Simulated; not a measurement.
The reference is AlN in the zinc blende structure (space group F-43m, No. 216; a = 4.4032 Å).

Method: PBE, PAW, cutoff 420 eV, scalar-relativistic without spin-orbit coupling.

For the base:

* **Smallest direct gap**: 3.98 eV

It is then changed as follows: every lattice vector is shortened by 1.12 %; the atoms relax in the strained cell.

### Question
How does this affect the mean deformation potential ΔEg/Δln V of the fundamental gap (indirect, Γ to X), energy relative to the base and smallest direct gap?

### Answer
The mean deformation potential ΔEg/Δln V of the fundamental gap (indirect, Γ to X) is -0.6 eV; the energy rises by 7.5 meV/atom; the smallest direct gap grows by 0.297 eV, from 3.98 eV to 4.27 eV.

Whether these cells are dynamically stable was not tested. This is not the structure that AlN has at room temperature and ambient pressure.
